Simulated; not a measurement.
Given:

End structure of the (221) surface of ScAl3 in its 1x1 cell (cut with top plane 2 Al, bottom plane 2 Al), outermost plane spacing 0.68 Å in the ideal cut (one of several cuts of this face), with 2 Al a cell over the bulk's ratio:

```yaml
crystal:
  lattice:
    - [5.80708, 0.00000, 0.00000]
    - [2.90354, 8.71063, 0.00000]
    - [0.00000, 0.00000, 26.00000]
  atoms:
    - { symbol: Al, position: [0.09660, 0.28772, 0.31874] }
    - { symbol: Al, position: [0.61571, 0.28759, 0.31876] }
    - { symbol: Al, position: [0.71996, 0.56002, 0.33515] }
    - { symbol: Sc, position: [0.22238, 0.55531, 0.34317] }
    - { symbol: Al, position: [0.33070, 0.83536, 0.36282] }
    - { symbol: Al, position: [0.83398, 0.83540, 0.36283] }
    - { symbol: Al, position: [0.94754, 0.10491, 0.38632] }
    - { symbol: Sc, position: [0.44485, 0.11028, 0.39595] }
    - { symbol: Al, position: [0.56084, 0.38956, 0.42050] }
    - { symbol: Al, position: [0.04963, 0.38954, 0.42050] }
    - { symbol: Al, position: [0.16683, 0.66635, 0.44650] }
    - { symbol: Sc, position: [0.66695, 0.66604, 0.44869] }
    - { symbol: Al, position: [0.78141, 0.94257, 0.47204] }
    - { symbol: Al, position: [0.27604, 0.94259, 0.47204] }
    - { symbol: Al, position: [0.38889, 0.22222, 0.50000] }
    - { symbol: Sc, position: [0.88889, 0.22222, 0.50000] }
    - { symbol: Al, position: [0.99637, 0.50187, 0.52796] }
    - { symbol: Al, position: [0.50174, 0.50186, 0.52796] }
    - { symbol: Al, position: [0.61095, 0.77810, 0.55350] }
    - { symbol: Sc, position: [0.11082, 0.77840, 0.55131] }
    - { symbol: Al, position: [0.21694, 0.05489, 0.57950] }
    - { symbol: Al, position: [0.72815, 0.05491, 0.57950] }
    - { symbol: Al, position: [0.83024, 0.33953, 0.61368] }
    - { symbol: Sc, position: [0.33293, 0.33416, 0.60405] }
    - { symbol: Al, position: [0.44708, 0.60908, 0.63718] }
    - { symbol: Al, position: [0.94380, 0.60905, 0.63717] }
    - { symbol: Al, position: [0.05782, 0.88443, 0.66485] }
    - { symbol: Sc, position: [0.55539, 0.88913, 0.65683] }
    - { symbol: Al, position: [0.68118, 0.15673, 0.68126] }
    - { symbol: Al, position: [0.16207, 0.15686, 0.68124] }
```

Set-up: 30 atoms, Al23Sc7, 9.6 Å thick at the start (thin: gaps and levels are the slab's own); mesh 7x5x1; 0.1 eV smearing; dipole correction on; all atoms relaxed; held to the part of the start's symmetry that mesh and held atoms allow; no spin, no spin-orbit, no U.

Question: Predict the work function of the top face from PBE.

Answer: 4.10 eV
